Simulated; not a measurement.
**Pressure series in CrAs**

Consider CrAs in the NiAs type structure (space group P6_3/mmc, No. 194; a = 3.578 Å, c = 5.515 Å; ferromagnetic; a cell from a computed database, its experimental status unchecked).

Cell and atoms are relaxed at each pressure.

Level of theory: PBEsol, without spin-orbit coupling.

Notes on the quantities. enthalpy: H = E + PV relative to the base's energy.

```csv
change,density,shortest interatomic distance,largest site moment,enthalpy
base,6.89 g/cm³,2.484 Å,2.16 μB,–
pressure −2 GPa,6.77 g/cm³,2.498 Å,2.22 μB,-0.19 eV/atom
pressure −1 GPa,6.83 g/cm³,2.491 Å,2.19 μB,-0.10 eV/atom
pressure 0.3 GPa,6.91 g/cm³,2.481 Å,2.15 μB,+0.03 eV/atom
pressure 0.7 GPa,6.93 g/cm³,2.479 Å,2.14 μB,+0.07 eV/atom
pressure 1.5 GPa,6.98 g/cm³,2.473 Å,2.11 μB,+0.14 eV/atom
pressure 3 GPa,7.07 g/cm³,2.463 Å,2.07 μB,+0.28 eV/atom
pressure 5 GPa,7.17 g/cm³,2.450 Å,2.01 μB,+0.47 eV/atom
pressure 7.5 GPa,7.32 g/cm³,2.434 Å,1.92 μB,+0.69 eV/atom
pressure 10 GPa,7.46 g/cm³,2.418 Å,1.80 μB,+0.92 eV/atom
```

The magnetic state is the one reached from the starting moments; the real material's order can differ, and small cells can't hold many antiferromagnetic ones. Load acts through the strain it causes; cell and atoms are relaxed under it. Whether these cells are dynamically stable was not tested. Competing high-pressure phases were not computed.
